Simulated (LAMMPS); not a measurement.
Symmetric tilt boundaries about [001] in W (bcc) at 0 K, each the lowest of many starting structures.

Method: machine-learned potential (static), pair style snap, file W_2940_2017_2.snap; code LAMMPS.

```json
[
 {"rotation (°)": "22.6", "energy": "1.89 J/m²", "Σ": "13", "excess volume": "0.27 Å", "plane": "(510)"},
 {"rotation (°)": "28.1", "energy": "2.11 J/m²", "Σ": "17", "excess volume": "0.31 Å", "plane": "(410)"},
 {"rotation (°)": "36.9", "energy": "1.97 J/m²", "Σ": "5", "excess volume": "0.34 Å", "plane": "(310)"},
 {"rotation (°)": "53.1", "energy": "2.16 J/m²", "Σ": "5", "excess volume": "0.32 Å", "plane": "(210)"},
 {"rotation (°)": "73.7", "energy": "1.93 J/m²", "Σ": "25", "excess volume": "0.20 Å", "plane": "(430)"}
]
```
